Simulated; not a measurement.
**By hand: energy of configuration A over configuration B**

This concerns the energy of configuration A over configuration B. The value is E(A) − E(B).

A: a supercell of 64 sites of GaAs (zinc blende, F-43m) with N on an As site (1 H at 1.04 Å and 3 Ga at 2.08 Å); H off the lattice sites (1 Ga at 1.55 Å); H off the lattice sites (1 N at 1.04 Å); the closest two of these centres are 1.0 Å apart, the farthest 3.2 Å; spin state with PBE: run without spin.

B: a supercell of 64 sites of GaAs (zinc blende, F-43m) with an NH2 group in place of one As (N with 2 H at 1.03 Å, the two H equivalent by symmetry); the closest two of these centres are 1.0 Å apart, the farthest 1.6 Å; spin state with PBE: run without spin.

Setting: static, neutral cells (PAW) whose structures rest at the PBE level. The program runs with its default PAW set. Other levels take these structures. The lattices are those relaxed with PBE, so at other levels the solids can be strained, which adds to the spread. Larger cells are relaxed from a start prepared with the learned potential CHGNet till forces fall under 0.03 eV/Å, which some starts already meet. A dispersion term (D3(BJ), or D4 for r2SCAN) was computed beside these levels and is taken off wherever the name lacks it. The PAW files were made for PBE and serve at the other functionals too. Space groups of crystals are read within 0.01 Å. Cell A has symmetry R3m within 0.02 Å and got no random move, so less symmetric positions, which may lie lower, weren't tried. Cell B has symmetry Cmm2 within 0.02 Å and got no random move, so less symmetric positions, which may lie lower, weren't tried.

Total energies of the cells in eV, at zero smearing width. They compare only within one column; the weights balance every element.

```csv
cell,atoms,weight,PBE,r2SCAN+D4
A: GaAs:2 H_i + N_As,66,+1,-272033.45379,-272542.74043
B: GaAs:NH2 in place of As,66,−1,-272033.26490,-272542.34685
```

PBE: (-272033.45379) − (-272033.26490) = -0.189 eV.

r2SCAN+D4: (-272542.74043) − (-272542.34685) = -0.394 eV.
